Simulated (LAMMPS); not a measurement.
Segregation of Ag to boundaries in Pd (fcc) at 0 K. Negative energies mean that Ag is bound. The share of binding sites leaves out sites that bind only weakly, so it can be 0 % where the strongest binding is slightly negative.

Model: classical force field (static), pair style eam, the elements' _u3.eam files (universal-3 set of Foiles, Baskes and Daw), run in LAMMPS.

```json
[
 {"boundary": "Σ11 symmetric tilt [1-10] (332)", "strongest binding": "-0.04 eV", "binding sites": "0 %", "boundary energy": "0.669 J/m²"},
 {"boundary": "Σ17 symmetric tilt [001] (410)", "strongest binding": "-0.06 eV", "binding sites": "7 %", "boundary energy": "0.877 J/m²"},
 {"boundary": "Σ17 symmetric tilt [1-10] (223)", "strongest binding": "0.00 eV", "binding sites": "0 %", "boundary energy": "0.559 J/m²"},
 {"boundary": "Σ21 symmetric tilt [111] (4-51)", "strongest binding": "-0.06 eV", "binding sites": "3 %", "boundary energy": "0.721 J/m²"},
 {"boundary": "Σ27 symmetric tilt [1-10] (552)", "strongest binding": "-0.03 eV", "binding sites": "0 %", "boundary energy": "0.797 J/m²"},
 {"boundary": "Σ3 symmetric tilt [1-10] (112)", "strongest binding": "-0.03 eV", "binding sites": "0 %", "boundary energy": "0.535 J/m²"},
 {"boundary": "Σ37 symmetric tilt [001] (610)", "strongest binding": "-0.09 eV", "binding sites": "13 %", "boundary energy": "0.792 J/m²"},
 {"boundary": "Σ39 symmetric tilt [111] (5-72)", "strongest binding": "-0.04 eV", "binding sites": "0 %", "boundary energy": "0.827 J/m²"},
 {"boundary": "Σ5 symmetric tilt [11-2] (5-12)", "strongest binding": "-0.03 eV", "binding sites": "0 %", "boundary energy": "0.695 J/m²"},
 {"boundary": "Σ51 symmetric tilt [1-10] (772)", "strongest binding": "-0.07 eV", "binding sites": "8 %", "boundary energy": "0.661 J/m²"},
 {"boundary": "Σ65 symmetric tilt [001] (810)", "strongest binding": "-0.09 eV", "binding sites": "17 %", "boundary energy": "0.706 J/m²"},
 {"boundary": "Σ7 symmetric tilt [11-2] (4-21)", "strongest binding": "-0.01 eV", "binding sites": "0 %", "boundary energy": "0.509 J/m²"},
 {"boundary": "Σ89 symmetric tilt [001] (850)", "strongest binding": "-0.06 eV", "binding sites": "7 %", "boundary energy": "0.789 J/m²"}
]
```
